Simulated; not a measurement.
Step by step: energy to part HC (Pbca) into free C6H6 molecules, per molecule

This concerns the energy to part HC (Pbca) into free C6H6 molecules, per molecule. Reaction: 6 HC (Pbca) → C6H6 (gas).

HC (Pbca) is crystalline benzene, 48 atoms (four molecules) in the cell. Conventional cell: a = 6.777 Å, b = 7.326 Å, c = 9.405 Å, α = β = γ = 90.00°.

An isolated benzene molecule, C6H6 (singlet), in a box of 15 × 16 × 12 Å.

Method: PAW, neutral cells at 0 K with nuclei at rest, on structures from PBE+D3(BJ). The program runs with its default PAW set. Other levels take these structures. The lattices are those relaxed with PBE+D3(BJ), so at other levels the solids can be strained, which adds to the spread. Larger cells are relaxed from a start prepared with the learned potential CHGNet, on a coarser mesh till forces fall under 0.03 eV/Å, which some starts already meet. A D4 dispersion term was computed beside r2SCAN and is taken off here; LDA was run without one.

Total energies of the cells in eV, at zero smearing width. They compare only within one column; the weights balance every element.

```
cell        atoms  weight       r2SCAN          LDA
----------  -----  ------  -----------  -----------
HC (Pbca)      48      −1  -6424.08218  -6204.74356
C6H6 (gas)     12      +4  -1605.77150  -1550.66198
```

r2SCAN: − (-6424.08218) + 4 × (-1605.77150) = 0.996 eV; dividing by 4 gives 0.25 eV.

LDA: − (-6204.74356) + 4 × (-1550.66198) = 2.096 eV; dividing by 4 gives 0.52 eV.

What follows from the r2SCAN value: Per mole of the reaction as written, 0.249 eV × 96.485 = 24.0 kJ. This is without the D4 term, so it leaves out much of the dispersion that holds a molecular crystal like benzene together.
